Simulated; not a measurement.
A 65-atom cell of B interstitial in zinc-blende BN, charge +2, off equilibrium (a step of a relaxation). These are PBE, PAW (plane waves to 420 eV) values and carry that method's errors. 2×2×2 shifted k-points, spin-polarised from a moment of 1 μB. The relaxation began from the geometry relaxed at the charge before, with small random moves. Other starts of this defect can end lower.

```
65
Lattice="7.250 0.000 0.000 0.000 0.000 -7.250 0.000 7.250 0.000" Properties=species:S:1:pos:R:3 pbc="T T T"
B      0.011     0.013    -0.011
B     -0.119     1.830    -1.824
B      1.826     1.825     0.118
B      1.816    -0.163    -1.778
N      0.963     2.689    -0.920
N      0.907     0.939    -2.718
N      2.689     0.896    -0.916
N      2.679     2.701    -2.656
B     -0.045     3.708     0.044
B     -0.016     5.434    -1.803
B      1.811     5.435     0.015
B      1.822     3.798    -1.823
N      0.921     6.321    -0.870
N      0.900     4.509    -2.715
N      2.695     4.529    -0.915
N      2.715     6.366    -2.713
B     -0.079    -0.025    -3.669
B     -0.019     1.817    -5.434
B      1.819     1.788    -3.738
B      1.810    -0.017    -5.437
N      0.867     2.712    -4.552
N      0.900     0.871    -6.345
N      2.700     0.894    -4.510
N      2.693     2.713    -6.306
B      0.019     3.612    -3.615
B     -0.006     5.439    -5.433
B      1.808     5.436    -3.639
B      1.806     3.643    -5.430
N      0.909     6.381    -4.519
N      0.878     4.526    -6.365
N      2.688     4.529    -4.547
N      2.705     6.357    -6.373
B      3.673    -0.016     0.038
B      3.755     1.824    -1.840
B      5.437     1.810     0.015
B      5.437    -0.018    -1.805
N      4.547     2.699    -0.922
N      4.532     0.933    -2.732
N      6.352     0.883    -0.916
N      6.329     2.689    -2.726
B      3.621     3.639     0.046
B      3.637     5.439    -1.802
B      5.431     5.441     0.016
B      5.438     3.635    -1.808
N      4.521     6.325    -0.873
N      4.556     4.536    -2.693
N      6.333     4.544    -0.870
N      6.334     6.328    -2.683
B      3.605     0.020    -3.635
B      3.634     1.808    -5.430
B      5.438     1.812    -3.639
B      5.433    -0.004    -5.431
N      4.561     2.730    -4.523
N      4.501     0.882    -6.334
N      6.356     0.919    -4.555
N      6.356     2.724    -6.307
B      3.666     3.640    -3.654
B      3.626     5.438    -5.429
B      5.435     5.439    -3.623
B      5.437     3.638    -5.434
N      4.523     6.343    -4.526
N      4.529     4.536    -6.339
N      6.339     4.533    -4.521
N      6.339     6.348    -6.336
B      1.801     1.847    -1.814
```

Which atoms (counted from 1) feel the largest forces, and how much energy is released by the end of this relaxation?


```
atom     Fx    Fy     Fz  size (eV/Å)
----  -----  ----  -----  -----------
N15    1.31  0.86   1.04         1.88
N21    1.65  0.16   0.72         1.80
N8     0.92  0.28  -1.52         1.80
N56   -0.55  0.00  -1.65         1.74
N30    1.25  0.47   0.98         1.65
```
Relaxation lowers the energy by 2.38 eV.
